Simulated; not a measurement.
CdS: pressure series

The parent structure is CdS in the zinc blende structure (space group F-43m, No. 216).

```
CdS
1.0
    0.00000     2.93884     2.93884
    2.93884     0.00000     2.93884
    2.93884     2.93884     0.00000
Cd S
1 1
Cartesian
  0.00000   0.00000   0.00000
  1.46942   1.46942   1.46942
```

Cell and atoms are relaxed at each pressure.

Level of theory: r2SCAN (PAW, no SOC).

```
change             shortest interatomic distance     density
-----------------  -----------------------------  ----------
base                                     2.545 Å  4.73 g/cm³
pressure −2 GPa                          2.575 Å  4.56 g/cm³
pressure −1 GPa                          2.560 Å  4.64 g/cm³
pressure 0.9 GPa                         2.533 Å  (withheld)
pressure 2.1 GPa                         2.518 Å  4.88 g/cm³
pressure 4.5 GPa                         2.491 Å  (withheld)
pressure 9 GPa                           2.450 Å  (withheld)
pressure 15 GPa                          2.405 Å  5.60 g/cm³
pressure 22.5 GPa                        2.361 Å  5.92 g/cm³
pressure 30 GPa                          2.326 Å  6.19 g/cm³
```

Task: Some densities are withheld; work them out from the distances in the same rows. The structure stays zinc blende, so the density goes as the inverse cube of the distance.

Result: 
- pressure 0.9 GPa, density: 4.79 g/cm³
- pressure 4.5 GPa, density: 5.04 g/cm³
- pressure 9 GPa, density: 5.30 g/cm³

Load acts through the strain it causes; cell and atoms are relaxed under it. No phonon test of stability was made. Tetrahedral semiconductors of this kind turn to denser phases somewhere between about 1 and 50 GPa; those were not computed, so compressed cells here can lie past the real transition.
